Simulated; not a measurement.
Consider a 16-atom cell of (Si,C) started in the hexagonal diamond (lonsdaleite) structure, site fractions Si 0.938, C 0.062, short-range order -0.07 in the first shell of the mixed sites (0 is random, a negative value favours unlike neighbours), space group Cm at the end. Its start:

```yaml
crystal:
  lattice:
    - [-3.74983, -0.00139, -6.18961]
    - [3.74983, -0.00139, -6.18961]
    - [3.74983, -6.49682, -0.00145]
  atoms:
    - { symbol: Si, position: [0.30319, 0.64675, 0.15643] }
    - { symbol: Si, position: [0.79002, 0.12923, 0.16079] }
    - { symbol: Si, position: [0.30067, 0.63269, 0.67539] }
    - { symbol: Si, position: [0.80808, 0.12528, 0.67539] }
    - { symbol: Si, position: [0.70168, 0.35850, 0.33675] }
    - { symbol: Si, position: [0.19525, 0.86492, 0.33675] }
    - { symbol: Si, position: [0.69885, 0.36648, 0.83237] }
    - { symbol: Si, position: [0.22228, 0.89097, 0.83132] }
    - { symbol: Si, position: [0.88611, 0.55143, 0.33542] }
    - { symbol: Si, position: [0.38684, 0.05069, 0.33542] }
    - { symbol: Si, position: [0.88471, 0.55534, 0.82937] }
    - { symbol: C, position: [0.38502, 0.05362, 0.83140] }
    - { symbol: Si, position: [0.11619, 0.45260, 0.16359] }
    - { symbol: Si, position: [0.58413, 0.95816, 0.12597] }
    - { symbol: Si, position: [0.14655, 0.40361, 0.68682] }
    - { symbol: Si, position: [0.59042, 0.95974, 0.68682] }
```

The mixing enthalpy is taken against the end members in the hexagonal diamond (lonsdaleite) type (which need not be the stable form of Si and C), relaxed in the same cell and mesh.

Levels used, each named beside its values: PBE (plane waves to 420 eV, PAW); HSE06 (plane waves to 420 eV, PAW). Geometries and values that name no level are of the first. Scalar-relativistic, without spin–orbit coupling; PBE gaps are too small against experiment. Its k-point mesh 4×4×4, Fermi–Dirac width 0.01 eV. HSE06 ran on meshes of its own (3×3×3); its edges and gaps are taken over the mesh and over extra points off it, mostly where PBE has its edges.

```json
[
 {"end member": "Si", "weight": "0.938", "volume per atom (Å³)": "20.44"},
 {"end member": "C", "weight": "0.062", "volume per atom (Å³)": "5.71"}
]
```

Task: Predict the alloy's volume, bond lengths, mixing enthalpy and gap.

Result: The volume per atom is 18.94 Å³ and the Si–Si bonds is 2.354 Å on average, from 2.302 to 2.411 (28). The C–Si bonds is 2.038 Å on average, from 2.026 to 2.046 (4) and the mixing enthalpy per site of the mixed sublattice is 95 meV. The departure of the mean lattice parameter from Vegard's line is -0.4 % and the PBE gap over the mesh and listed points off it is closed or nearly so. The HSE06 gap (3×3×3 mesh) comes out as 0.28 eV.
